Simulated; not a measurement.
Consider a (001) superlattice of 6 layers of ZnO and 6 of TaC (both in the rock salt type), in-plane lattice that of TaC; the cell holds Zn6O6Ta6C6 (ZnO held in this type, which need not be the stable form). TaC is a metal, and barriers are from its Fermi level to the edges of the other layer.

Computed with PBE (plane waves to 420 eV, PAW). No spin–orbit coupling; the runs are not spin-polarised. Its k-point mesh 12×12×2, Fermi–Dirac width 0.05 eV.

Task: Predict its period and band alignment.

Result: The period is 25.98 Å and the in-plane lattice vector comes out as 3.170 Å. The strain of bulk ZnO held on this lattice, in plane and along the normal is +3.52 %, then -3.99 % and the hole barrier (PBE) comes out as 1.69 eV. This is more than the PBE gap of the strained ZnO (0.51 eV), so the Fermi level lies above its conduction band edge. Electrons can then spill into the ZnO, and the value is a line-up for these thin layers with PBE's too small gap, not the Schottky barrier of an insulating layer.
